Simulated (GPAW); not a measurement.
Band structure of AuZn (P1, 2 atoms in the cell).

```yaml
crystal:
  lattice:
    - [3.15000, 0.00000, 0.00000]
    - [0.00000, 3.15000, 0.00000]
    - [0.00000, 0.00000, 3.15000]
  atoms:
    - { symbol: Zn, position: [0.48681, 0.49682, 0.49617] }
    - { symbol: Au, position: [0.01319, 0.00318, 0.00383] }
```

Method of the run: PBE, GPAW PAW datasets PBE (gpaw-data 1.0.1) (plane waves; GPAW).

Settings: mode = pw; ecut = 850 eV; xc = PBE; kpts = 8 8 8; mesh shift (steps) = 0 0 0; occupations.name = methfessel-paxton; occupations.width = 0.2 eV; occupations.order = 0; nbands = -10; symmetry.symmorphic = false; symmetry.tolerance = 0.0005; maxiter = 100; bandpath_npoints = 40.

The starting cell has typed, rounded lattice constants, without a prior relaxation at this level. Its atoms were displaced at random from the sites of space group no. 221. Spin-orbit coupling is off.

Levels in eV from the Fermi level, bands 8 to 15:
| point | 8 | 9 | 10 | 11 | 12 | 13 | 14 | 15 |
|---|---|---|---|---|---|---|---|---|
| Γ | -5.35 | -3.67 | -3.67 | -3.66 | 5.15 | 5.15 | 5.18 | 8.94 |
| X | -5.37 | -4.83 | -4.80 | -3.81 | -2.31 | 10.52 | 11.11 | 11.25 |
| M | -4.01 | -4.00 | -3.10 | -1.90 | -1.88 | 0.95 | 2.57 | 10.73 |
| R | -6.34 | -3.05 | -3.05 | 1.60 | 3.71 | 3.78 | 3.79 | 3.84 |

Bands cross the Fermi level along this path, so the cell is metallic at this level.
